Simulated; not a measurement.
# Cubic perovskite BaZrO3: smallest direct gap on the k points sampled by level of theory

No measured value is used here.

| level (code) | value (eV) |
|---|---|
| LDA+SOC | 3.26 |
| BLYP | 3.53 |
| PBE+SOC | 3.37 |
| PBEsol+SOC | 3.28 |
| RPBE | 3.48 |
| r²SCAN+SOC | ___ |
| B3LYP (VWN-RPA form) | ___ |
| dielectric-dependent PBE hybrid | 5.31 |
| HSE06+SOC | 4.91 |
| PBE0 | 5.73 |
| r²SCAN0 | ___ |
| Hartree–Fock | ___ |

Problem. Complete the blanks.

Solution. 
- r²SCAN+SOC, value (eV): 3.91
- B3LYP (VWN-RPA form), value (eV): 5.36
- r²SCAN0, value (eV): 6.13
- Hartree–Fock, value (eV): 13.62

At these levels the smallest gap is indirect and lower: LDA+SOC 3.10, BLYP 3.33, PBE+SOC 3.21, PBEsol+SOC 3.13, RPBE 3.29, r²SCAN+SOC 3.73, B3LYP (VWN-RPA form) 5.11, dielectric-dependent PBE hybrid 5.06, HSE06+SOC 4.69, PBE0 5.47, r²SCAN0 5.86, Hartree–Fock 13.24 eV. Computed values are for a static lattice. Spin–orbit coupling is included only where a level's name says +SOC; with heavier elements it mostly lowers gaps and can invert bands.  The dielectric-dependent PBE hybrid took an exact-exchange fraction of 0.206 (1/ε∞ as computed). Values are at the measured cell. Cutoffs and k meshes differ between the levels. The program's density-functional and Hartree–Fock values are scalar-relativistic unless marked +SOC, with PAW data made under PBE.
